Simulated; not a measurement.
**LaNiO3, pressure series**

The reference is LaNiO₃ in the cubic perovskite structure (space group Pm-3m, No. 221; a = 3.781 Å; non-magnetic; a cell from a computed database, its experimental status unchecked).

Cell and atoms are relaxed at each pressure.

The values are results of plane-wave PAW DFT at the PBEsol level (unnamed code 420 eV), no SOC, not measurements.

Notes on the quantities. enthalpy: H = E + PV relative to the base's energy.

| variant | enthalpy | shortest interatomic distance |
|---|---|---|
| base | – | 3.572 bohr |
| pressure −2 GPa | -0.14 eV/atom | 3.584 bohr |
| pressure −1 GPa | -0.07 eV/atom | (withheld) |
| pressure 0.3 GPa | +0.02 eV/atom | 3.571 bohr |
| pressure 0.7 GPa | +0.05 eV/atom | 3.568 bohr |
| pressure 1.5 GPa | +0.10 eV/atom | 3.564 bohr |
| pressure 3 GPa | +0.20 eV/atom | 3.556 bohr |
| pressure 5 GPa | +0.33 eV/atom | 3.545 bohr |
| pressure 7.5 GPa | +0.50 eV/atom | 3.533 bohr |
| pressure 10 GPa | +0.66 eV/atom | 3.521 bohr |

Some entries are withheld; estimate them.


- pressure −1 GPa, shortest interatomic distance: 3.578 bohr

Load acts through the strain it causes; cell and atoms are relaxed under it. Stability against distortions was not tested. No other phases were tried under pressure. Seeded moments were not kept for the base. No Hubbard U is applied and the magnetic state is the run's own (LaNiO3 not spin-polarised; LaNiO3 non-magnetic); small cells can't hold the antiferromagnetic order that many such compounds have, so gaps and moments can be off. All final runs are without spin polarisation. An odd electron count without spin: LaNiO3. Many cubic perovskites are stable only at high temperature; tilts and polar distortions were not tested.
